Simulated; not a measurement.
# The (21-30) surface of hexagonal (lonsdaleite) Ge in its 1x1 cell, outermost plane spacing 0.44 Å in the ideal cut

Computed with PBE (plane waves to 420 eV, PAW).

Model: 36-atom slab, 11.1 Å thick at the start, 4x3x1 mesh, Fermi-Dirac 0.025 eV, dipole correction, all atoms relaxed; symmetry of the start imposed; no spin (no spin-polarised run to compare, though such a face may carry moments), no spin-orbit, no U. The slab shows no gap over 0.04 eV on its mesh.

The surface energy (mean of both faces) is 63 meV/Å². The surface energy before relaxation is 1.06 J/m², the energy released by relaxation is 0.47 eV and the cost comes out as about 30 core-minutes (a rough figure).
